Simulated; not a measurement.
GaAs in the zinc blende type, held in plane at the (001) lattices named and relaxed along the normal. Left out are strains over 5 % and unequal in-plane strains.

Level used: PBE (plane waves to 420 eV, PAW), without spin–orbit coupling.

```json
[
 {"in-plane lattice of": "GaP", "in-plane strain (%)": "-4.160", "strain along the normal (%)": "3.37"},
 {"in-plane lattice of": "AlAs -3 %", "in-plane strain (%)": "-3.280", "strain along the normal (%)": "2.63"},
 {"in-plane lattice of": "GaP +1 %", "in-plane strain (%)": "-3.200", "strain along the normal (%)": "2.57"},
 {"in-plane lattice of": "GaAs -3 %", "in-plane strain (%)": "-2.970", "strain along the normal (%)": "2.38"},
 {"in-plane lattice of": "GaP +2 %", "in-plane strain (%)": "-2.240", "strain along the normal (%)": "1.79"},
 {"in-plane lattice of": "GaAs -2 %", "in-plane strain (%)": "-1.970", "strain along the normal (%)": "1.56"},
 {"in-plane lattice of": "Ge -2 %", "in-plane strain (%)": "-1.640", "strain along the normal (%)": "1.30"},
 {"in-plane lattice of": "AlAs -1 %", "in-plane strain (%)": "-1.280", "strain along the normal (%)": "1.01"},
 {"in-plane lattice of": "GaAs -1 %", "in-plane strain (%)": "-0.9700", "strain along the normal (%)": "0.74"},
 {"in-plane lattice of": "AlAs", "in-plane strain (%)": "-0.2800", "strain along the normal (%)": "0.19"},
 {"in-plane lattice of": "ZnSe", "in-plane strain (%)": "-0.2200", "strain along the normal (%)": "withheld"},
 {"in-plane lattice of": "Ge", "in-plane strain (%)": "0.3700", "strain along the normal (%)": "-0.35"},
 {"in-plane lattice of": "AlAs +1 %", "in-plane strain (%)": "0.7100", "strain along the normal (%)": "-0.64"},
 {"in-plane lattice of": "GaAs +1 %", "in-plane strain (%)": "1.030", "strain along the normal (%)": "-0.90"},
 {"in-plane lattice of": "InP -2 %", "in-plane strain (%)": "1.670", "strain along the normal (%)": "-1.41"},
 {"in-plane lattice of": "AlAs +2 %", "in-plane strain (%)": "1.710", "strain along the normal (%)": "-1.45"},
 {"in-plane lattice of": "GaAs +2 %", "in-plane strain (%)": "2.030", "strain along the normal (%)": "-1.73"},
 {"in-plane lattice of": "AlAs +3 %", "in-plane strain (%)": "2.710", "strain along the normal (%)": "-2.29"},
 {"in-plane lattice of": "GaAs +3 %", "in-plane strain (%)": "3.030", "strain along the normal (%)": "-2.58"},
 {"in-plane lattice of": "InP", "in-plane strain (%)": "3.740", "strain along the normal (%)": "-3.25"},
 {"in-plane lattice of": "InP +1 %", "in-plane strain (%)": "4.780", "strain along the normal (%)": "-4.17"}
]
```

Fit y = a + b x to the rows shown by least squares, with x the second column and y the third, and predict the withheld row.

The fit gives a = -0.070 and b = -0.833, with a root-mean-square miss of 0.040 on the rows shown. The intercept is no property of GaAs: without in-plane strain the strain along the normal is zero by definition. It reflects the curvature that a straight line leaves out and the finite tolerance of the relaxations, which matters most for rows near zero strain, such as the withheld one. At x = -0.2200 it predicts 0.11; the run gives 0.12, a miss of -0.01.
